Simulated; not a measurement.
Base system: NbSb₂ (space group C2/m, No. 12; a = 10.2283 Å, b = 3.6146 Å, c = 8.3107 Å, α = 90.00°, β = 120.03°, γ = 90.00°).

Computed with PBEsol (plane waves to 420 eV, PAW, no spin-orbit coupling).

Before the change:

The pressure is 0.0 GPa and the band gap comes out as zero.

Modification: the cell is scaled by 0.9922 in all directions, atoms relaxed at fixed cell.

Q: Estimate the effect on the energy relative to the base, largest internal atomic displacement, pressure and band gap.

A: The energy goes up by 4.2 meV/atom; the largest internal atomic displacement amounts to 0.013 Å; the pressure (mean of the normal stresses, compression positive) goes from zero to 2.7 GPa; the band gap remains zero.

With Sb present, leaving out spin-orbit coupling can change the band edges. The cells carry an imposed strain or load. No phonon test of stability was made. The final runs are not spin-polarised. The zero or small gap of NbSb2 can change with the level of theory.

The program is a code for electronic structure.
